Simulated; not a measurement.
Starting geometry of a relaxation of a model of amorphous Ta$_{24}$B$_{8}$O$_{16}$, as a machine-learned potential (CHGNet) left it. It is a model cell: composition and starting density were chosen by hand, and all elements were melted together. Formal charges leave 112 electrons over.

```xyz
48
Lattice="8.5050 0.0000 0.0000 0.0000 8.5050 0.0000 0.0000 0.0000 8.5050" Properties=species:S:1:pos:R:3 pbc="T T T"
Ta     3.0063     7.2147     8.0195
Ta     1.5620     0.2389     1.5776
Ta     4.1512     8.4220     2.5402
Ta     8.1613     4.2851     3.0984
Ta     0.8429     0.6795     4.1879
Ta     1.5773     6.6321     5.6651
Ta     3.5271     2.9294     2.3237
Ta     7.0969     1.8241     7.1041
Ta     4.3176     5.8873     4.0405
Ta     7.6910     4.8760     0.3048
Ta     7.2070     7.0014     2.6009
Ta     6.3822     4.9874     5.7209
Ta     3.3947     3.1972     6.0213
Ta     1.5676     3.2728     0.2297
Ta     3.8702     1.3614     8.2392
Ta     7.1979     1.3071     1.8692
Ta     4.5637     5.0257     8.3681
Ta     5.8116     7.7349     0.0018
Ta     1.9334     5.8724     1.7781
Ta     0.0114     7.5391     8.1621
Ta     0.5593     4.0780     6.1342
Ta     7.0824     7.7062     5.6100
Ta     1.4052     1.0100     6.8322
Ta     3.9614     8.3570     5.5730
B      8.2307     5.9158     4.6154
B      2.5442     4.9003     7.2321
B      5.1079     6.6580     6.5656
B      2.4572     7.3641     3.6610
B      1.1792     5.5608     7.9558
B      3.8172     5.5997     6.2345
B      0.7879     6.8695     3.4709
B      0.1848     1.3530     0.1552
O      7.1840     0.2284     3.7731
O      3.8932     5.0011     2.0686
O      1.5495     2.5398     5.1743
O      7.2439     3.0576     5.5432
O      5.1440     1.7376     2.7528
O      5.9350     1.3877     0.2088
O      1.6317     3.8679     2.3748
O      4.3634     3.1534     0.5396
O      4.9384     1.9564     6.4571
O      6.2386     3.9343     7.6715
O      6.0517     5.9143     1.1240
O      3.6699     3.6965     4.1506
O      8.3297     2.2646     3.2898
O      6.0491     4.7186     3.7238
O      2.4241     1.4692     3.0901
O      6.9897     3.4812     1.6263
```

Computed with PBE, scalar-relativistic without spin-orbit coupling (plane waves to 420 eV, PAW). Sampling: one k-point at (1/4, 1/4, 1/4); Fermi-Dirac width 0.1 eV; no spin polarisation. One k-point is coarse where levels lie close to the Fermi energy, as here: forces can move by some tenths of an eV/Å on a denser mesh. The cell may change its volume, not its shape.

Bonds are counted up to Ta-Ta 3.12 Å, Ta-B 2.49 Å, Ta-O 2.52 Å, B-B 1.97 Å, B-O 1.80 Å, O-O 1.58 Å. Two cations that share two anions don't count as bonded, nor two that share one unless they lie closer than Ta-Ta 3.04 Å, Ta-B 2.42 Å, B-B 1.80 Å.

Problem. What does the relaxation do?

Solution. The energy falls by 83 meV/atom in 35 steps, and the largest force component goes from 1.61 to 0.020 eV/Å. The run converged. The volume changes by +1.2 %, to 622.8 Å³ (the energy change holds a step of up to some meV/atom where a fresh plane-wave basis is taken at the new cell). Stress components of up to 1.7 GPa stay. Mean coordination at one set of cut-offs (metal atoms count anions alone where O, N, F or Cl are present): Ta 2.38 to 2.38, B 5.88 to 5.38, O 3.56 to 3.56.

Problem. Which 6 atoms move most, and how (Å, apart from the cell's own change and a common shift)?

Solution. 
```csv
atom,dx,dy,dz
O40,0.51,-0.03,0.50
B31,0.03,-0.52,0.09
O33,0.37,-0.31,-0.18
O48,0.44,-0.11,-0.24
Ta11,-0.37,-0.27,0.07
O47,0.32,-0.12,0.27
```
